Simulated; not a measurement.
The parent structure is Nb in the bcc (W type) structure (space group Im-3m, No. 229; relaxed with 0.1 eV smearing).

```
Nb
1.0
   -1.65574     1.65574     1.65574
    1.65574    -1.65574     1.65574
    1.65574     1.65574    -1.65574
Nb
1
Direct
  0.00000   0.00000   0.00000
```

Cartesian axes are those of the cell as printed.

Method: DFT with PBE, PAW potentials and a 420 eV plane-wave cutoff, scalar-relativistic without spin-orbit coupling.

One thing is altered: uniaxial strain ε_zz = +3.00 %, all other strain components held at zero; the atoms relax in the strained cell.

Problem. Predict the stress tensor and what it implies for the stiffness.

Solution. Stress of the strained cell less that of the base (GPa, compression positive):
```
   -3.6     0.0     0.0
    0.0    -3.6     0.0
    0.0     0.0    -6.8
```

Then −Δσ_ii/ε with ε = 0.0300 gives secant stiffness values (nonlinear terms included at this strain): C33 ≈ 226 GPa, C13 ≈ 121 GPa and C23 ≈ 121 GPa.

As a check, the harmonic strain energy −½ V₀ Δσ:ε is 12 meV/atom; the computed energy rise is 12 meV/atom.

No phonon test of stability was made. All final runs are without spin polarisation.
